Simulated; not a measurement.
A run: AlRu with a change (biaxial strain +2.50 %, plane normal [111], relaxed out of plane); PBE (PAW, no spin-orbit coupling).

Input:

Input:
```yaml
crystal:
  lattice:
    - [4.355689316, 0, 0]
    - [2.177844658, 3.7721375987, 0]
    - [2.177844658, -1.2573791996, 1.7131465201]
  atoms:
    - { symbol: Al, position: [0, 0.5, 0.5] }
    - { symbol: Ru, position: [0, 0, 0] }
basis: { ecutwfc: 420, ecutrho_ratio: 4, xc_grid: 2, fft_grid_basis: typed }
kpoints: { mp_grid: { grid: [19, 19, 19] } }
hamiltonian:
  xc: pbe
  dispersion: none
  pseudopotentials: { kind: paw }
scf: { occupations: { method: fermi_dirac, width: 0.1 } }
relax: { f_tol: 0.005, max_steps: 50, cell: { stress_tol: 0.01, fix: [a, b, gamma] } }
output: { forces: true, stress: true }
checkpoint: { write: state.ck, write_every: 1000 }
```

Output (explanatory and most iteration lines left out):

```
Relaxation: its limit of steps is 50 (relax.max_steps)
Pseudopotential: Al, paw, valence charge 3
Pseudopotential: Ru, paw, valence charge 16
Crystal: 2 atoms, lattice volume = 28.147 Å³
Basis set: ecut = 420 eV, 551 PW (Γ), exchange–correlation on 60×60×48 points (8 copies of the dense FFT grid, shifted against one another)
Bands: 14, of which v1, the nominal top of the filled ones, is band 10 counted from 1 (9 counted from 0)
Symmetry: 12 space group operations
Space group: R-3m (ITA 166), of the structure as read, at distance tolerance 3.0e-5 Å
k-points: 670 of 6859
Functional: x = pbe(κ = 0.804, μ = 0.2195149727645171), c = pbe(β = 0.06672455060314922)
SCF iter   1: F=—  HF=-6417.452977 eV  |F-HF|=—  |Δ(HF+E_count)|=         —  Δρ=3.44e-3  dr2=3.93e-3  ethr=1.77e-3  ⟨swp⟩=5.0  Hψ=50495  notcnv=0
SCF iter   2: F=—  HF=-6417.452561 eV  |F-HF|=—  |Δ(HF+E_count)|=   4.16e-4  Δρ=2.13e-3  dr2=1.70e-3  ethr=2.07e-5  ⟨swp⟩=2.1  Hψ=15708  notcnv=0
SCF 1 converged in 6 iterations: F = -6417.452291 eV  dr2 = 4.13e-10
relax step   1: F+E_penalty+E_count = -6417.45229129 eV  Δ(F+E_penalty+E_count) = +0.000e0 eV  max|allowed force component| = 5.259e-31 eV/Å  Δτ_max = 0.0000 Å  P = -6.606 GPa  Ω = 28.147 Å³  fix = [a, b, gamma]  reactions: a -9.582, b -9.582 GPa  (6 SCF iters, dr2 threshold 1.00e-7 eV, accepted)
[... steps on the carried basis left out ...]
relax step   3: F+E_penalty+E_count = -6417.45240780 eV  Δ(F+E_penalty+E_count) = -7.020e-7 eV  max|allowed force component| = 2.630e-31 eV/Å  Δτ_max = 0.0000 Å  P = -6.286 GPa  Ω = 28.100 Å³  energy of the carried Pulay correction = +1.869e-5 eV  fix = [a, b, gamma]  reactions: a -9.429, b -9.429 GPa  (7 SCF iters, dr2 threshold 1.10e-9 eV, accepted)
Crystal: 2 atoms, lattice volume = 28.100 Å³
SCF iter   1: F=—  HF=-6417.452382 eV  |F-HF|=—  |Δ(HF+E_count)|=         —  Δρ=4.66e-6  dr2=9.82e-10  ethr=1.18e-8  ⟨swp⟩=3.0  Hψ=74743  notcnv=0
SCF iter   2: F=—  HF=-6417.452389 eV  |F-HF|=—  |Δ(HF+E_count)|=   7.36e-6  Δρ=1.95e-6  dr2=1.40e-10  ethr=5.17e-12  ⟨swp⟩=2.0  Hψ=15858  notcnv=0
SCF 4 converged in 8 iterations: F = -6417.452389 eV  dr2 = 2.71e-20
SCF converged after 8 iterations
Free energy (F): -6417.452389 eV
Internal energy: -6417.396521 eV  (E = F + TS)
E sigma→0 (E₀):  -6417.424455 eV
Entropy (-TS):   -0.055868 eV (-27.934 meV/atom)
Fermi energy:    15.210432 eV
--- Forces (eV/Å), atoms counted from 1 ---
  atom   1  Al     0.00000000     0.00000000     0.00000000
  atom   2  Ru    -0.00000000     0.00000000     0.00000000
--- Stress (GPa, compression-positive) ---
       -9.428527       0.000000       0.000000
        0.000000      -9.428527      -0.000000
        0.000000      -0.000000      -0.000155
  P = ⅓ Tr σ = -6.2857 GPa (-62.857 kbar)
--- Relaxed structure (3 steps of the walk, 3 accepted, 1 SCFs on fresh bases) ---
  cell:  # Å, volume = 28.0995 Å³
    - [4.355689316029753, -1.5939283209192253e-40, 2.7577257256677284e-34]
    - [2.1778446580148767, 3.772137598674233, 3.669812489728884e-11]
    - [2.1778446580148767, -1.2573791995747159, 1.7102307964498193]
  atoms:
    - { symbol: Al, position: [-5.551115123125783e-17, 0.5000000000000001, 0.5000000000000001] }
    - { symbol: Ru, position: [9.211754465683597e-37, -8.043058733543795e-87, 0.0] }
```

No phonon test of stability was made. The final runs are not spin-polarised. The cell was made from AlRu in the CsCl type structure (space group Pm-3m, No. 221) by this change: biaxial strain +2.50 %, plane normal [111], relaxed out of plane.
